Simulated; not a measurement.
Start of a relaxation of wurtzite GaN, (10-10) cell, strained to SiC (held in plane at the lattice of SiC):

```
CELL_PARAMETERS angstrom
      3.09193     0.00000     0.00000
      0.00000     5.07423     0.00000
      0.00000     0.00000     5.72288
ATOMIC_POSITIONS crystal
  Ga 0.00000 0.00000 0.00000
  N  0.00000 0.37600 0.00000
  Ga 0.50000 0.50000 0.16667
  N  0.50000 0.87600 0.16667
  Ga 0.50000 0.00000 0.50000
  N  0.50000 0.37600 0.50000
  Ga 0.00000 0.50000 0.66667
  N  0.00000 0.87600 0.66667
```

All values below come from PBE (plane waves to 420 eV, PAW). No spin–orbit coupling. Its k-point mesh 10×6×6, Fermi–Dirac width 0.01 eV.

Held fixed: cell quantities a, b, angles; free forces relaxed under 0.01 eV/Å.

Problem. What does it relax into, and how much energy is released?

Solution. The energy falls by 0.075 eV, and the end has space group Cmc2_1, which the start had and the run cannot lower.

```
CELL_PARAMETERS angstrom
      3.09193     0.00000     0.00000
      0.00000     5.07423     0.00000
      0.00000     0.00000     5.70553
ATOMIC_POSITIONS crystal
  Ga 0.00000 0.99739 0.99810
  N  0.00000 0.37861 0.99388
  Ga 0.50000 0.49739 0.16857
  N  0.50000 0.87861 0.17278
  Ga 0.50000 0.99739 0.49810
  N  0.50000 0.37861 0.49388
  Ga 0.00000 0.49739 0.66857
  N  0.00000 0.87861 0.67278
```
